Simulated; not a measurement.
For antifluorite Li2Te, LDA (plane waves, PAW) gives:

- lattice constant a: 6.344 Å
- bulk modulus B0: 29.7 GPa
- cohesive energy: 3.37 eV/atom
- band gap at the measured cell: 2.38 eV
- enthalpy of formation: -1.070 eV/atom

Task: What does r²SCAN (plane waves, PAW) give for the same quantities?

Result: 
- lattice constant a: 6.512 Å (rises by 2.6 %)
- bulk modulus: 26.8 GPa (falls by 9.8 %)
- cohesive energy: 3.00 eV/atom (decreases by 0.37 eV/atom)
- band gap at the measured cell: 2.95 eV (goes up by 0.57 eV)
- formation enthalpy: -1.195 eV/atom (moves by -0.125 eV/atom)

For comparison: lattice constant a 6.517 Å (measured, temperature not stated, no zero-point or thermal correction; as tabulated in Syrotyuk et al. (2015), arXiv:1510.06546); formation enthalpy -1.229 eV/atom (measured, 298 K, copied from a table, unchecked, no zero-point or thermal correction; as tabulated in Wang et al. (2021), doi:10.1038/s41598-021-94550-5).

Changes are worked out from the printed values.

Unless a cell is named, each level is at its own relaxed cell (LDA 21.28, r²SCAN 23.01 Å³/atom).

Levels without +SOC leave out spin–orbit coupling, which shifts energies and cells of such heavy elements.

Levels without +SOC have no spin–orbit coupling; where heavier elements are present it shifts gaps, mostly down, and can invert bands. Density-functional gaps are differences of (generalised) Kohn–Sham levels.

Caveats: an element that serves as reference relaxed to a cell well above its measured volume (r²SCAN). The program's density-functional and Hartree–Fock values are scalar-relativistic unless marked +SOC, with PAW data made under PBE.

The program is a quantum-chemistry and plane-wave code.
